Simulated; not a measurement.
Element substitutions in SrCrO3

Base system: SrCrO$_{3}$ in the cubic perovskite structure (space group Pm-3m, No. 221; a = 3.789 Å; ferromagnetic; a cell from a computed database, its experimental status unchecked).

Each row replaces one element on all its sites; cell and atoms are relaxed.

Level of theory: PBEsol/PAW, without spin-orbit coupling.

```json
[
 {"case": "base", "magnetic state": "ferromagnetic", "shortest interatomic distance": "1.894 Å", "density": "5.73 g/cm³"},
 {"case": "Sr → Be", "magnetic state": "ferromagnetic", "shortest interatomic distance": "___", "density": "___"},
 {"case": "O → N", "magnetic state": "___", "shortest interatomic distance": "1.896 Å", "density": "5.53 g/cm³"},
 {"case": "O → Te", "magnetic state": "ferromagnetic", "shortest interatomic distance": "2.641 Å", "density": "___"}
]
```

**Question.** Some entries are withheld; estimate them.

**Answer.** 
- Sr → Be, shortest interatomic distance: 1.817 Å
- Sr → Be, density: 3.77 g/cm³
- O → N, magnetic state: non-magnetic
- O → Te, density: 5.89 g/cm³

Whether these cells are dynamically stable was not tested. As relaxed here, BeCrO3, SrCrN3 and SrCrTe3 are hypothetical phases, not in the database extracts checked. Seeded moments were not kept for O → N. No Hubbard U is applied and the magnetic state is the run's own (BeCrO3 ferromagnetic; SrCrO3 ferromagnetic); other magnetic orders, which need larger cells, were not tried and can change the gap. Spin-polarised in the final run: BeCrO3, base and SrCrTe3; the other runs are not. An odd electron count without spin: SrCrN3. Many cubic perovskites are stable only at high temperature; tilts and polar distortions were not tested.
